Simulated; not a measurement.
Start of a relaxation of hexagonal WC (1 0 0) on cubic KTaO3 (0 0 1) (film strained to the substrate, started from cuts of the bulks and a machine-learned relaxation; slabs K4O10Ta3 and W8C8, which can lie off the formulas), prepared with a machine-learned potential:

```
CELL_PARAMETERS angstrom
      4.02459     0.00000    -0.02484
      0.00000     4.02459     0.00082
     -0.15392     0.00436    27.52194
ATOMIC_POSITIONS crystal
  K  0.98374 0.99923 0.05892
  O  0.48583 0.49989 0.07059
  K  0.99599 0.99990 0.21384
  Ta 0.49000 0.49955 0.13687
  O  0.99111 0.49977 0.14459
  O  0.49090 0.99976 0.14461
  O  0.49738 0.49973 0.22293
  K  0.00944 0.99942 0.36628
  Ta 0.50197 0.50010 0.28988
  O  0.00305 0.50011 0.29819
  O  0.50252 0.99977 0.29820
  O  0.51170 0.49811 0.37565
  K  0.03538 0.00135 0.52171
  Ta 0.51912 0.49796 0.44241
  O  0.01977 0.49868 0.45087
  O  0.51945 0.99748 0.45092
  O  0.52843 0.48577 0.52731
  W  0.62886 0.23150 0.64310
  W  0.12683 0.73143 0.64896
  C  0.55772 0.50619 0.57433
  C  0.57123 0.81155 0.59850
  W  0.88709 0.47768 0.74134
  W  0.38434 0.97949 0.74100
  C  0.63444 0.73023 0.68364
  C  0.13244 0.23155 0.67480
  W  0.14338 0.72772 0.83559
  W  0.64314 0.22760 0.83554
  C  0.88804 0.97878 0.77321
  C  0.38771 0.47749 0.77304
  W  0.40147 0.97785 0.92496
  W  0.89932 0.47623 0.92503
  C  0.14571 0.22767 0.86646
  C  0.64603 0.72734 0.86640
```

Level of theory: PBE (plane waves to 420 eV, PAW). No spin–orbit coupling; the runs are not spin-polarised. Its k-point mesh 8×8×1, Fermi–Dirac width 0.05 eV.

Held fixed: cell quantities a, b, gamma; free forces relaxed under 0.04 eV/Å.

Problem. What does it relax into, and how much energy is released?

Solution. The energy falls by 0.600 eV, and the end has space group P1.

```
CELL_PARAMETERS angstrom
      4.02436    -0.00002    -0.04973
     -0.00008     4.02459    -0.00826
     -0.32023    -0.05787    28.15246
ATOMIC_POSITIONS crystal
  K  0.98016 0.98997 0.06233
  O  0.48334 0.49054 0.07613
  K  0.00689 0.99478 0.21721
  Ta 0.49384 0.49241 0.14048
  O  0.99548 0.49262 0.14923
  O  0.49553 0.99262 0.14923
  O  0.50893 0.49511 0.22860
  K  0.03287 0.99956 0.36955
  Ta 0.51978 0.49724 0.29314
  O  0.02131 0.49718 0.30216
  O  0.52137 0.99718 0.30214
  O  0.53488 0.49964 0.38055
  K  0.05986 0.01041 0.52210
  Ta 0.54538 0.50163 0.44498
  O  0.04748 0.50051 0.45435
  O  0.54762 0.99924 0.45362
  O  0.55990 0.46403 0.53390
  W  0.59442 0.22295 0.64623
  W  0.09437 0.71561 0.64681
  C  0.57119 0.56273 0.57762
  C  0.57997 0.88322 0.59532
  W  0.86351 0.47282 0.73752
  W  0.36203 0.97328 0.73726
  C  0.60249 0.72237 0.67857
  C  0.10046 0.22190 0.67630
  W  0.12741 0.72547 0.82766
  W  0.62736 0.22545 0.82761
  C  0.86683 0.97508 0.76796
  C  0.36907 0.47313 0.76799
  W  0.39420 0.97944 0.91679
  W  0.89026 0.47628 0.91682
  C  0.13278 0.22627 0.85979
  C  0.63254 0.72622 0.85973
```
